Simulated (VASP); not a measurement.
## SnTe: energy against the displacement of an atom

SnTe (rock salt, Fm-3m, 30.293 Å³/atom and stress up to 0.10 GPa in the relaxed cell, cube axes along x, y and z) under a displacement u of the Te atom at (3.117, 3.117, 3.117) Å, one of 2 in the cell, and of all its periodic images, along (0, 0, 1). LDA in VASP (plane waves, PAW), 480 eV, 8×8×8 Γ-centred mesh, Gaussian smearing 0.05 eV; the cell and the other atoms are held.

Here u stands for displacement and y for E less E0.

```csv
displacement (Å),E less E0 (meV/cell)
0.000,0.0
0.020,0.0
0.040,0.0
0.070,0.2
0.100,0.8
0.180,?
```

### Question
Fit y against u with a parabola, and predict the withheld value at u = 0.180.

### Answer
Least squares gives y = 0.03 - 6.87·u + 143.4·u². Residuals (row less fit): -0.03, 0.05, 0.02, -0.05, 0.02; standard error 0.06 (degrees of freedom: 2). By symmetry the energy is even in u, so the linear term isn't physical: it comes from fitting a parabola to a curve that is very flat at zero and then rises steeply through higher even terms. Twice the quadratic coefficient is therefore not the force constant at u = 0, which is much smaller. At the withheld row, y = 0.03 - 6.87 × 0.18 + 143.4 × 0.18² = 3.44 meV/cell. The calculation gives 7.5 meV/cell, 4.06 meV/cell above the prediction (54.1 % of the range of y in the table). The row lies outside the fitted rows, so this is an extrapolation. The scatter of the fitted rows lies at the last printed digit.

A polynomial of degree 3 through the 6 other runs of the series gives 7.2 there, so most of the miss is curvature that the fit leaves out. Spin-orbit coupling is left out, which can shift these values for the heavy elements here. SnTe stands in this structure, which distorts at low temperature. Rows are the converged runs of the series near zero and its far end; series whose fitted rows scatter by over a few per cent of the range, as at a crossing or softening among them, aren't shown in this form, nor equations of state whose B0' disagrees with the runs' pressures. Most that stay on the fit to the last digits aren't either.
